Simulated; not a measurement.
The reference is CsBr in the CsCl type structure (space group Pm-3m, No. 221; a = 4.389 Å). Axes: x, y, z lie along the cube axes.

The values are results of PBE, PAW, 420 eV (scalar-relativistic without spin-orbit coupling), not measurements.

A first run, uniaxial strain ε_xx = +1.63 %, gives secant values C11 ≈ 26 GPa and C12 ≈ 4.6 GPa from its stress. A second run applies biaxial strain −2.33 %, plane normal [001], relaxed out of plane.

Task: What does linear elasticity predict for −ε⊥/ε∥ in the second run, and what does the run give?

Result: Linear elasticity: 2 C12/C11 = 0.35. The run gives 0.44; any difference comes from nonlinear terms at these strains and numerical noise.

Stability against distortions was not tested.
